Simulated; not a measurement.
The reference is K$_{2}$S in the anti-fluorite structure (space group Fm-3m, No. 225).

```yaml
crystal:
  lattice:
    - [0.00000, 3.73105, 3.73105]
    - [3.73105, 0.00000, 3.73105]
    - [3.73105, 3.73105, 0.00000]
  atoms:
    - { symbol: S, position: [0.00000, 0.00000, 0.00000] }
    - { symbol: K, position: [0.25000, 0.25000, 0.25000] }
    - { symbol: K, position: [0.75000, 0.75000, 0.75000] }
```

Cartesian axes are those of the cell as printed.

Computed with PBE (PAW; 420 eV plane waves; without spin-orbit coupling).

Perturbation: a pure shear with ε_xy = ε_yx = 0.0395; the atoms relax in the strained cell.

Predict the stress tensor and what it implies for the stiffness.

Stress of the strained cell less that of the base (GPa, compression positive):
```
   0.05   -0.67    0.00
  -0.67    0.05    0.00
   0.00    0.00    0.06
```

Then −Δσ/γ with γ = 2ε = 0.0790 gives secant stiffness values (nonlinear terms included at this strain): C66 ≈ 8.5 GPa.

As a check, the harmonic strain energy −½ V₀ Δσ:ε is 5.7 meV/atom; the computed energy rise is 5.7 meV/atom.

Whether these cells are dynamically stable was not tested.
